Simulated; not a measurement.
A structure of CdGe(As,P)2 alloy cell Cd4As3Ge4P5 (chalcopyrite start) off equilibrium:

```yaml
crystal:
  lattice:
    - [5.90980, 0.00017, 0.00004]
    - [0.00017, 5.90934, 0.00358]
    - [0.00007, 0.00677, 11.18929]
  atoms:
    - { symbol: Cd, position: [0.00038, 0.00071, 0.99866] }
    - { symbol: Cd, position: [0.51040, 0.50820, 0.50676] }
    - { symbol: Cd, position: [0.99991, 0.49895, 0.23663] }
    - { symbol: Cd, position: [0.50669, 0.99338, 0.75792] }
    - { symbol: Ge, position: [0.99240, 0.99037, 0.50615] }
    - { symbol: Ge, position: [0.49898, 0.50057, 0.99774] }
    - { symbol: Ge, position: [0.49899, 0.99973, 0.23521] }
    - { symbol: Ge, position: [0.99307, 0.50785, 0.76043] }
    - { symbol: As, position: [0.22016, 0.25293, 0.63377] }
    - { symbol: P, position: [0.71733, 0.74818, 0.11637] }
    - { symbol: P, position: [0.74799, 0.28213, 0.87876] }
    - { symbol: As, position: [0.25030, 0.77618, 0.37124] }
    - { symbol: P, position: [0.28222, 0.25247, 0.11610] }
    - { symbol: P, position: [0.78315, 0.74777, 0.63456] }
    - { symbol: As, position: [0.74798, 0.22023, 0.37100] }
    - { symbol: P, position: [0.25005, 0.72036, 0.87873] }
```

Method: PBE (plane waves to 420 eV, PAW). No spin–orbit coupling. Its k-point mesh 4×4×2, Fermi–Dirac width 0.01 eV.

What forces act on the atoms (eV/Å, in the order given), and what is the pressure?


```csv
atom,Fx,Fy,Fz
Cd1,0.014,0.037,-0.036
Cd2,-0.091,-0.056,-0.084
Cd3,0.028,-0.021,0.164
Cd4,-0.035,0.038,-0.036
Ge5,0.205,0.258,-0.163
Ge6,-0.039,-0.065,-0.119
Ge7,-0.075,0.074,0.399
Ge8,0.193,-0.233,-0.031
As9,0.010,-0.098,-0.210
P10,-0.006,0.060,0.113
P11,0.014,0.140,-0.028
As12,-0.001,-0.183,0.015
P13,-0.015,-0.092,0.140
P14,-0.189,0.112,-0.158
As15,0.017,0.029,0.047
P16,-0.031,-0.001,-0.012
```

Pressure: -0.46 GPa.
